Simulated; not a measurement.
## (InP)n/(ZnSe)m (10-10) superlattices, wurtzite type

Atoms and period relaxed at a fixed in-plane lattice; gaps on the mesh and listed points. Materials are held in the type named, stable or not.

The numbers are results of PBE (plane waves to 420 eV, PAW), not measurements. No spin–orbit coupling; PBE gaps are too small against experiment.

| n/m | in-plane lattice | period (Å) | PBE gap (eV) |
|---|---|---|---|
| (1) 1/5 | InP | 20.70 | 0.74 |
| (2) 3/1 | InP | 14.35 | 0.56 |
| (3) 4/4 | InP | 28.22 | 0.54 |
| (4) 4/2 | ZnSe | 22.01 | 0.63 |
| (5) 4/4 | ZnSe | 29.02 | 0.62 |
| (6) 9/1 | ZnSe | 37.24 | 0.62 |
